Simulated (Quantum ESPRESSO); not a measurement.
# Input and output of a self-consistent single point for Rb2NiO2 (I4/mmm, 5 atoms in the cell) (Quantum ESPRESSO)

Level of theory: PBEsol+U, GBRV 1.5 ultrasoft (PBESOL) pseudopotentials (plane waves; Quantum ESPRESSO 7.5).

The input file:

```fortran
&CONTROL
 calculation = 'scf',
 prefix = 'rb2nio2',
 outdir = './work',
 pseudo_dir = './',
 tprnfor = .true.,
 tstress = .true.,
/
&SYSTEM
 ibrav = 0,
 nat = 5,
 ntyp = 3,
 ecutwfc = 50,
 ecutrho = 400,
 occupations = 'smearing',
 smearing = 'mp',
 degauss = 0.0147,
 nspin = 2,
 starting_magnetization(3) = 0.111,
/
&ELECTRONS
 conv_thr = 1.0e-11,
 mixing_beta = 0.3,
/
ATOMIC_SPECIES
Rb    85.4678  rb_pbesol_v1.uspp.F.UPF
O     15.9990  o_pbesol_v1.2.uspp.F.UPF
Ni    58.6934  ni_pbesol_v1.4.uspp.F.UPF
ATOMIC_POSITIONS {crystal}
Rb    0.34510000    0.34510000    0.00000000
Rb    0.65490000    0.65490000    0.00000000
O     0.12730000    0.12730000    0.00000000
O     0.87270000    0.87270000    0.00000000
Ni    0.00000000    0.00000000    0.00000000
K_POINTS {automatic}
4 4 4  0 0 0
CELL_PARAMETERS {angstrom}
  -2.03342500     2.03342500     6.41656300
   2.03342500    -2.03342500     6.41656300
   2.03342500     2.03342500    -6.41656300
HUBBARD {ortho-atomic}
U Ni-3d 6.2
```

The program printed (abridged):

```
     Message from routine setup:
     using ibrav=0 with symmetry is DISCOURAGED, use correct ibrav instead
     G-vector sticks info
     --------------------
     sticks:   dense  smooth     PW     G-vecs:    dense   smooth      PW
     Sum        4203    2091    721                96897    34239    6895

     bravais-lattice index     =            0
     lattice parameter (alat)  =      13.2876  a.u.
     unit-cell volume          =     716.1688 (a.u.)^3
     number of atoms/cell      =            5
     number of atomic types    =            3
     number of electrons       =        48.00
     number of Kohn-Sham states=           29
     kinetic-energy cutoff     =      50.0000  Ry
     charge density cutoff     =     400.0000  Ry
     scf convergence threshold =      1.0E-11
     mixing beta               =       0.3000
     number of iterations used =            8  plain     mixing
     Exchange-correlation= SLA  PW   PSX  PSC
                           (   1   4  10   8   0   0   0)
     Hubbard projectors: ortho-atomic
     Hubbard parameters of DFT+U (Dudarev formulation) in eV:
     U(Ni-3d) =  6.2000

     crystal axes: (cart. coord. in units of alat)
               a(1) = (  -0.289188   0.289188   0.912546 )
               a(2) = (   0.289188  -0.289188   0.912546 )
               a(3) = (   0.289188   0.289188  -0.912546 )

     reciprocal axes: (cart. coord. in units 2 pi/alat)
               b(1) = (  0.000000  1.728978  0.547918 )
               b(2) = (  1.728978  0.000000  0.547918 )
               b(3) = (  1.728978  1.728978  0.000000 )

     ./rb_pbesol_v1.uspp.F.UPF
     Pseudo is Ultrasoft + core correction, Zval =  9.0
     Using radial grid of  881 points,  6 beta functions with:
     Q(r) pseudized with  8 coefficients,  rinner =    1.900   1.900   1.900
                                                       1.900   1.900

     ./o_pbesol_v1.2.uspp.F.UPF
   [... lines left out ...]

     number of k points=    13  Methfessel-Paxton smearing, width (Ry)=  0.0147
                       cart. coord. in units 2pi/alat
        k(    1) = (   0.0000000   0.0000000   0.0000000), wk =   0.0156250
        k(    2) = (   0.4322445   0.4322445   0.0000000), wk =   0.0625000
        k(    3) = (  -0.8644890  -0.8644890   0.0000000), wk =   0.0312500
   [... 10 lines left out ...]

     Dense  grid:    96897 G-vectors     FFT dimensions: (  90,  90,  90)

     Smooth grid:    34239 G-vectors     FFT dimensions: (  60,  60,  60)

     Initial potential from superposition of free atoms

     starting charge      44.9885, renormalised to      48.0000

     negative rho (up, down):  7.306E-02 7.306E-02

     STARTING HUBBARD OCCUPATIONS:

     =================== HUBBARD OCCUPATIONS ===================
     ------------------------ ATOM    5 ------------------------
     Tr[ns(  5)] (up, down, total) =   5.00000  3.00000  8.00000
     Atomic magnetic moment for atom   5 =   2.00000
     SPIN  1
     eigenvalues:
       1.000  1.000  1.000  1.000  1.000
     SPIN  2
     eigenvalues:
       0.600  0.600  0.600  0.600  0.600

     Number of occupied Hubbard levels =    8.0000

     Atomic wfc used for Hubbard projectors are orthogonalized
     Self-consistent Calculation

     iteration #  1     ecut=    50.00 Ry     beta= 0.30
     Davidson diagonalization with overlap
     ethr =  1.00E-02,  avg # of iterations =  3.3

     =================== HUBBARD OCCUPATIONS ===================
     ------------------------ ATOM    5 ------------------------
     Tr[ns(  5)] (up, down, total) =   2.35747  0.39896  2.75642
     Atomic magnetic moment for atom   5 =   1.95851
     SPIN  1
     eigenvalues:
       0.326  0.349  0.349  0.658  0.677
     SPIN  2
     eigenvalues:
       0.044  0.044  0.057  0.082  0.172

     Number of occupied Hubbard levels =    2.7564

     negative rho (up, down):  7.051E-02 7.048E-02

     total energy              =    -502.79141041 Ry
     estimated scf accuracy    <      32.41315562 Ry

     total magnetization       =     2.13 Bohr mag/cell
     absolute magnetization    =     2.47 Bohr mag/cell

     iteration #  2     ecut=    50.00 Ry     beta= 0.30
     Davidson diagonalization with overlap
     ethr =  1.00E-02,  avg # of iterations =  3.1

   [... lines left out ...]

   [... 16 blocks of this kind left out ...]

     iteration # 20     ecut=    50.00 Ry     beta= 0.30
     Davidson diagonalization with overlap
     ethr =  2.12E-13,  avg # of iterations =  2.2

     negative rho (up, down):  6.898E-02 6.895E-02

     total energy              =    -513.70000795 Ry
     estimated scf accuracy    <          1.5E-11 Ry

     total magnetization       =     2.00 Bohr mag/cell
     absolute magnetization    =     2.26 Bohr mag/cell

     iteration # 21     ecut=    50.00 Ry     beta= 0.30
     Davidson diagonalization with overlap
     ethr =  1.00E-13,  avg # of iterations =  1.7

     negative rho (up, down):  6.898E-02 6.895E-02

     Magnetic moment per site  (integrated on atomic sphere of radius R)
     atom   1 (R=0.164)  charge=  7.0627  magn=  0.0026
     atom   2 (R=0.164)  charge=  7.0627  magn=  0.0026
     atom   3 (R=0.096)  charge=  4.4611  magn=  0.2200
     atom   4 (R=0.096)  charge=  4.4611  magn=  0.2200
     atom   5 (R=0.096)  charge= 14.2943  magn=  1.3621
     End of self-consistent calculation

     =================== HUBBARD OCCUPATIONS ===================
     ------------------------ ATOM    5 ------------------------
     Tr[ns(  5)] (up, down, total) =   4.84963  3.38216  8.23179
     Atomic magnetic moment for atom   5 =   1.46747
     SPIN  1
     eigenvalues:
       0.875  0.990  0.991  0.997  0.997
     SPIN  2
     eigenvalues:
       0.298  0.298  0.818  0.984  0.984

     Number of occupied Hubbard levels =    8.2318

 ------ SPIN UP ------------

          k = 0.0000 0.0000 0.0000 (  4307 PWs)   bands (ev):

   -98.4224 -60.0622 -58.3559 -58.3559 -20.1505 -20.0136 -11.7920 -10.9677
    -4.8008  -4.2603  -4.2603  -3.9654  -3.9654  -3.9152  -0.9947  -0.9947
    -0.5797   0.9083   1.0325   3.3667   3.6839   3.6839   3.6958   5.0635
     5.0635   8.2401  10.3421  11.5339  12.1842

          k = 0.4322 0.4322 0.0000 (  4282 PWs)   bands (ev):

   -98.4224 -60.0622 -58.3559 -58.3559 -20.0903 -20.0141 -11.8312 -10.9919
    -4.6679  -4.5040  -4.1652  -4.1611  -4.1280  -3.9194  -1.1048  -0.9916
    -0.4787   1.0035   1.0090   3.1486   3.4220   3.5648   3.9546   4.5999
     5.0035   9.0784  10.8587  11.3626  11.4600

   [... 11 blocks of this kind left out ...]

 ------ SPIN DOWN ----------

          k = 0.0000 0.0000 0.0000 (  4307 PWs)   bands (ev):

   -96.3712 -57.5117 -56.6775 -56.6775 -20.1465 -20.0108 -11.3200 -10.5126
    -4.7996  -4.2264  -4.2264  -3.9566  -3.9566  -3.9123   0.4140   2.0731
     2.2444   3.2317   3.2317   3.6310   4.0860   4.1747   4.1747   7.9535
     7.9535   8.6194  10.3880  11.5579  12.0030

          k = 0.4322 0.4322 0.0000 (  4282 PWs)   bands (ev):

   -96.3712 -57.5117 -56.6775 -56.6775 -20.0873 -20.0115 -11.3610 -10.5386
    -4.6577  -4.4626  -4.1490  -4.1488  -4.1167  -3.9162   0.4988   2.1997
     2.2016   2.8129   3.1896   3.5716   3.6923   4.0234   4.5196   7.7856
     7.8801   9.2803  10.8461  11.4435  11.5896

   [... 11 blocks of this kind left out ...]

     the Fermi energy is     6.4933 ev

!    total energy              =    -513.70000796 Ry
     estimated scf accuracy    <          2.2E-12 Ry
   [... lines left out ...]
     one-electron contribution =    -416.32453199 Ry
     hartree contribution      =     225.98948549 Ry
     xc contribution           =     -75.63653023 Ry
     ewald contribution        =    -247.89554662 Ry
     Hubbard energy            =       0.16711538 Ry

     total magnetization       =     2.00 Bohr mag/cell
     absolute magnetization    =     2.26 Bohr mag/cell

     convergence has been achieved in  21 iterations

     negative rho (up, down):  6.898E-02 6.895E-02

     Forces acting on atoms (cartesian axes, Ry/au):

     atom    1 type  1   force =     0.00000000    0.00000000    0.00129540
     atom    2 type  1   force =    -0.00000000    0.00000000   -0.00129540
     atom    3 type  2   force =     0.00000000    0.00000000    0.10366011
     atom    4 type  2   force =     0.00000000    0.00000000   -0.10366011
     atom    5 type  3   force =     0.00000000    0.00000000    0.00000000

     Total force =     0.146609     Total SCF correction =     0.000002

     negative rho (up, down):  6.898E-02 6.895E-02
          total   stress  (Ry/bohr**3)                   (kbar)     P=       52.99
   0.00005734   0.00000000   0.00000000            8.43        0.00        0.00
   0.00000000   0.00005734   0.00000000            0.00        8.43        0.00
   0.00000000   0.00000000   0.00096592            0.00        0.00      142.09

   JOB DONE.
```

The run converged in 21 iterations.

The starting cell comes from a database of published, mostly measured structures (it also holds non-ambient and calculated ones), without a prior relaxation at this level. Its lattice was rescaled by a random factor within 2.5 % of one. With one magnetic atom in the cell only a parallel order is possible. With U or open f shells several self-consistent states can exist. With a pressure of about 5 GPa the cell is away from its equilibrium volume at this level. Forces in this geometry exceed 1 eV/Å.

Cost on one core of a shared machine: roughly 5 min.
